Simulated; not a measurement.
Results of PBE0-D3(BJ) (plane waves, PAW) for rock-salt ZnO (high-pressure phase).

Numerical settings: plane-wave cutoff 460 eV, 10×10×10 k mesh, Fermi–Dirac smearing 0.01 eV, scalar-relativistic PAW data made under PBE.

Response to compression and expansion:

```tsv
V (Å³/atom)	P (GPa)	direct gap at Γ (eV)	smallest gap on the k mesh (eV)
9.017	12.07	5.416	3.905
9.254	5.83	5.139	3.737
9.491	0.39	4.878	3.577
9.741	-4.60	4.619	3.416
9.966	-8.51	4.398	3.278
```

The fundamental gap (3.56 eV at the equilibrium volume, on the SCF mesh) lies elsewhere than Γ–Γ.

Note: the relaxation could not lower the start's symmetry, so the cell can be a saddle point above a distorted one.

The program is an electronic-structure code.
